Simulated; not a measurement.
**Response to strain in In2Co3S2**

Base system: In$_{2}$Co$_{3}$S$_{2}$ (space group R-3m, No. 166; non-magnetic).

```yaml
crystal:
  lattice:
    - [2.61853, 1.51181, 4.46162]
    - [-2.61853, 1.51181, 4.46162]
    - [0.00000, -3.02362, 4.46162]
  atoms:
    - { symbol: In, position: [0.50000, 0.50000, 0.50000] }
    - { symbol: In, position: [0.00000, 0.00000, 0.00000] }
    - { symbol: Co, position: [0.00000, 0.00000, 0.50000] }
    - { symbol: Co, position: [0.50000, 0.00000, 0.00000] }
    - { symbol: Co, position: [0.00000, 0.50000, 0.00000] }
    - { symbol: S, position: [0.72139, 0.72139, 0.72139] }
    - { symbol: S, position: [0.27861, 0.27861, 0.27861] }
```

Cartesian axes are those of the cell as printed.

Strains are applied to the cell and any free atomic positions relax; under stress the whole cell relaxes.

Level of theory: PBEsol (PAW; 420 eV plane waves; no spin-orbit coupling).

Notes on the quantities. energy relative to the base: free energy F; pressure: mean of the normal stresses, compression positive.

```csv
variant,largest internal atomic displacement,energy relative to the base,pressure,shortest interatomic distance
base,–,0 meV/atom,0.0 GPa,2.129 Å
isotropic strain +0.57 %,0.012 Å,+1.5 meV/atom,-1.8 GPa,2.132 Å
uniaxial strain ε_yy = −4.62 %,0.032 Å,+25 meV/atom,6.6 GPa,2.111 Å
uniaxial strain ε_zz = −1.20 %,0.013 Å,+1.3 meV/atom,1.3 GPa,2.125 Å
"uniaxial stress, 2 GPa tension along x",–,+1.1 meV/atom,–,2.128 Å
```

Without a gap, meshes like the base's 11×11×11 leave anisotropic stresses uncertain by several tenths of a GPa, and small strain energies with them. Stability under load was not tested beyond the relaxation. Starting moments died away, wholly or in part, for the base; another magnetic solution may exist. The final runs are not spin-polarised. An odd electron count without spin: In2Co3S2.
